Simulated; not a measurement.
The reference is HgS in the zinc blende structure (space group F-43m, No. 216; a = 5.992 Å). Axes: x, y, z lie along the cube axes.

The values are results of PBE, PAW, 420 eV (without spin-orbit coupling), not measurements.

Strains are applied to the cell and any free atomic positions relax.

One change was made to it. Results:

```json
[
 {"quantity": "pressure (mean of the normal stresses, compression positive)", "base": "0.0 GPa", "after": "0.0 GPa"},
 {"quantity": "energy relative to the base (free energy F)", "base": "0 meV/atom", "after": "+0.3 meV/atom"},
 {"quantity": "band gap", "base": "zero", "after": "zero"},
 {"quantity": "shortest interatomic distance", "base": "2.594 Å", "after": "2.594 Å"}
]
```

What was done to the base?
A. tensor shear ε_xy = +2.00 %
B. tensor shear ε_xy = +1.71 %
C. tensor shear ε_xy = +0.57 %

C, tensor shear ε_xy = +0.57 %. For comparison, the energy relative to the base in the other runs: tensor shear ε_xy = +1.71 % gives +2.4 meV/atom; tensor shear ε_xy = +2.00 % gives +3.3 meV/atom.

Spin-orbit coupling, missing from the scalar runs, can matter with Hg. Stability against distortions was not tested. All final runs are without spin polarisation. Gaps under 0.05 eV, about the width of the smearing, are given as zero. A zero or small gap of HgS can be the functional's error rather than a property of the material.
